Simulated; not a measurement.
Step 1 of the relaxation of Se on the Te site in monolayer Te3, charge 0: positions (Å) and forces (eV/Å). Level of theory: PBE, PAW (plane waves to 420 eV). 3×3×1 Γ-centred k-points, no spin polarisation. The relaxation began from host sites, with small random moves.

```
27
Lattice="12.7159 0.0000 0.0000 -6.3580 11.0123 0.0000 0.0000 0.0000 20.0000" Properties=species:S:1:pos:R:3:forces:R:3 pbc="T T T"
Se     0.0279    -0.0460    10.0265   -0.1004    0.0860   -0.1531
Te    -0.0173     2.5037    11.8002    0.0787   -0.4467   -0.2386
Te     2.1234     1.1721     8.1590   -0.3335   -0.0955    0.5063
Te    -2.1233     3.6783     9.9972    0.0563   -0.2189   -0.1123
Te    -2.1107     6.1206    11.8097   -0.0735    0.0051    0.0184
Te     0.0028     4.8859     8.1884   -0.0233    0.0483    0.0179
Te    -4.2377     7.3367    10.0075   -0.0800   -0.0101   -0.0883
Te    -4.2924     9.7621    11.8100   -0.2045    0.2738   -0.3200
Te    -2.1229     8.5715     8.1949    0.0298   -0.0277   -0.0106
Te     4.2408    -0.0084     9.9977   -0.0768    0.0661   -0.0561
Te     4.2357     2.4469    11.8019    0.0047   -0.0082    0.0337
Te     6.3652     1.2281     8.1869   -0.1110   -0.0192   -0.0103
Te     2.1241     3.6782    10.0017   -0.0952   -0.1210   -0.0476
Te     2.1204     6.1097    11.8139   -0.0114   -0.0217   -0.0117
Te     4.2316     4.8978     8.1852    0.0547    0.0109   -0.0468
Te    -0.0001     7.3494    10.0044    0.0277   -0.0168   -0.0628
Te    -0.0019     9.7969    11.8071   -0.0107   -0.0686    0.0897
Te     2.1158     8.5629     8.1976   -0.0125    0.0004   -0.0385
Te     8.4814    -0.0078     9.9982    0.1024    0.0964   -0.0692
Te     8.4706     2.4470    11.8164    0.0056   -0.0080   -0.0425
Te    10.5947     1.1705     8.1617    0.2777   -0.0176    0.4866
Te     6.3540     3.6658     9.9936    0.0284    0.0190    0.0242
Te     6.3605     6.1232    11.8036   -0.0121   -0.0197    0.0170
Te     8.4770     4.8927     8.1984   -0.0600    0.0270   -0.0897
Te     4.2434     7.3457     9.9935   -0.0458    0.0070    0.0316
Te     4.1791     9.7818    11.8112    0.4304    0.1383   -0.2547
Te     6.3084     8.5982     8.1823    0.1543    0.3215    0.4274
```

The cell's energy here lies 0.30 eV above the relaxed end, reached after 5 steps.
